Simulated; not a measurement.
We consider SrO2 (I4/mmm, No. 139; cell taken from a computed entry), described by r²SCAN+rVV10 (PAW).

Numerical settings: plane-wave cutoff 500 eV, 16×16×16 k mesh, Fermi–Dirac smearing 0.05 eV, scalar-relativistic PAW data made under PBE.

Cell (relaxed at this level):

SrO$_{2}$ is taken in the tetragonal space group I4/mmm (No. 139), Pearson symbol tI6. Cell: a = b = 3.524 Å, c = 6.626 Å, α = β = γ = 90.00°. Sr on 2a is surrounded by 10 O at 2.569–2.600 Å. O on 4e is surrounded by 1 O at 1.487 Å and 5 Sr at 2.569–2.600 Å. (Neighbours: up to the widest gap in distance over summed covalent radii, below 1.35, at either atom; cation-cation and far metal-metal contacts left out.)
(The calculation used a cell of 3 atoms; values per cell refer to that cell.)

Problem. What does this level give for the band gap?

Solution. 
- band gap = 3.41 eV (on the SCF k mesh)

Note: the relaxation could not lower the start's symmetry, so the cell can be a saddle point above a distorted one.

Spin–orbit coupling is not included.

Computed values are for the static lattice.
